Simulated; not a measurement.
Start of a relaxation of (CdS)6/(MgSe)4 wurtzite (11-20) superlattice on CdS (MgSe held in this type, which need not be the stable form):

```
CELL_PARAMETERS angstrom
      7.26807     0.00000     0.00000
      0.00000     6.82890     0.00000
      0.00000     0.00000    21.06745
ATOMIC_POSITIONS crystal
  Cd 0.00000 0.00000 0.00000
  S  0.00000 0.37600 0.00000
  Cd 0.66667 0.50000 0.00000
  S  0.66667 0.87600 0.00000
  Cd 0.50000 0.00000 0.09960
  S  0.50000 0.37600 0.09960
  Cd 0.16667 0.50000 0.09960
  S  0.16667 0.87600 0.09960
  Cd 0.00000 0.00000 0.19919
  S  0.00000 0.37600 0.19919
  Cd 0.66667 0.50000 0.19919
  S  0.66667 0.87600 0.19919
  Cd 0.50000 0.00000 0.29879
  S  0.50000 0.37600 0.29879
  Cd 0.16667 0.50000 0.29879
  S  0.16667 0.87600 0.29879
  Cd 0.00000 0.00000 0.39839
  S  0.00000 0.37600 0.39839
  Cd 0.66667 0.50000 0.39839
  S  0.66667 0.87600 0.39839
  Cd 0.50000 0.00000 0.49798
  S  0.50000 0.37600 0.49798
  Cd 0.16667 0.50000 0.49798
  S  0.16667 0.87600 0.49798
  Mg 0.00000 0.00000 0.59808
  Se 0.00000 0.37600 0.59808
  Mg 0.66667 0.50000 0.59808
  Se 0.66667 0.87600 0.59808
  Mg 0.50000 0.00000 0.69869
  Se 0.50000 0.37600 0.69869
  Mg 0.16667 0.50000 0.69869
  Se 0.16667 0.87600 0.69869
  Mg 0.00000 0.00000 0.79929
  Se 0.00000 0.37600 0.79929
  Mg 0.66667 0.50000 0.79929
  Se 0.66667 0.87600 0.79929
  Mg 0.50000 0.00000 0.89990
  Se 0.50000 0.37600 0.89990
  Mg 0.16667 0.50000 0.89990
  Se 0.16667 0.87600 0.89990
```

Calculation: PBE (plane waves to 420 eV, PAW). No spin–orbit coupling. Its k-point mesh 4×4×1, Fermi–Dirac width 0.01 eV.

Held fixed: cell quantities a, b, angles; free forces relaxed under 0.02 eV/Å.

**Question.** What does it relax into, and how much energy is released?

**Answer.** The energy falls by 0.245 eV, and the end has space group Pca2_1, which the start had and the run cannot lower.

```
CELL_PARAMETERS angstrom
      7.26807     0.00000     0.00000
      0.00000     6.82890     0.00000
      0.00000     0.00000    21.16653
ATOMIC_POSITIONS crystal
  Cd 0.99678 0.00562 0.00145
  S  0.00341 0.38214 0.00036
  Cd 0.66988 0.50562 0.00145
  S  0.66326 0.88214 0.00036
  Cd 0.49789 0.00637 0.09979
  S  0.50209 0.38296 0.10059
  Cd 0.16878 0.50637 0.09979
  S  0.16457 0.88296 0.10059
  Cd 0.99878 0.00660 0.19983
  S  0.00139 0.38327 0.19900
  Cd 0.66788 0.50660 0.19983
  S  0.66528 0.88327 0.19900
  Cd 0.49878 0.00660 0.29815
  S  0.50139 0.38327 0.29898
  Cd 0.16788 0.50660 0.29815
  S  0.16528 0.88327 0.29898
  Cd 0.99789 0.00637 0.39820
  S  0.00209 0.38296 0.39739
  Cd 0.66878 0.50637 0.39820
  S  0.66457 0.88296 0.39739
  Cd 0.49678 0.00562 0.49653
  S  0.50341 0.38214 0.49762
  Cd 0.16988 0.50562 0.49653
  S  0.16326 0.88214 0.49762
  Mg 0.00615 0.98822 0.59485
  Se 0.99745 0.36737 0.59843
  Mg 0.66052 0.48822 0.59485
  Se 0.66921 0.86737 0.59843
  Mg 0.50200 0.98905 0.69909
  Se 0.50120 0.36840 0.69739
  Mg 0.16467 0.48905 0.69909
  Se 0.16547 0.86840 0.69739
  Mg 0.00200 0.98905 0.79889
  Se 0.00120 0.36840 0.80059
  Mg 0.66467 0.48905 0.79889
  Se 0.66547 0.86840 0.80059
  Mg 0.50615 0.98822 0.90313
  Se 0.49745 0.36737 0.89955
  Mg 0.16052 0.48822 0.90313
  Se 0.16921 0.86737 0.89955
```
